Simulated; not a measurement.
The reference is ZnS in the wurtzite structure (space group P6_3mc, No. 186).

```
CELL_PARAMETERS angstrom
      3.84514     0.00000     0.00000
     -1.92257     3.32999     0.00000
      0.00000     0.00000     6.30573
ATOMIC_POSITIONS crystal
  Zn 0.66667 0.33333 0.99985
  Zn 0.33333 0.66667 0.49985
  S  0.66667 0.33333 0.62535
  S  0.33333 0.66667 0.12535
```

Cartesian axes are those of the cell as printed.

Level of theory: PBE (plane waves to 420 eV, PAW, without spin-orbit coupling), earlier PAW set.

Strains are applied to the cell and any free atomic positions relax; under biaxial strain the out-of-plane vector relaxes too.

One change was made to it. Results:

The band gap falls by 0.05 eV to 2.02 eV; the shortest interatomic distance falls by 0.7 pm (235.7 pm → 235.0 pm); the pressure (mean of the normal stresses, compression positive) is still 0.00 GPa.

Which of these changes matches the shifts?
A) biaxial strain −0.57 %, plane normal [001], relaxed out of plane
B) biaxial strain −4.65 %, plane normal [001], relaxed out of plane
C) tensor shear ε_yz = +1.84 %

C, tensor shear ε_yz = +1.84 %. For comparison, the pressure in the other runs: biaxial strain −4.65 %, plane normal [001], relaxed out of plane gives 5.11 GPa; biaxial strain −0.57 %, plane normal [001], relaxed out of plane gives 0.56 GPa.

Whether these cells are dynamically stable was not tested.

The program is a first-principles code.
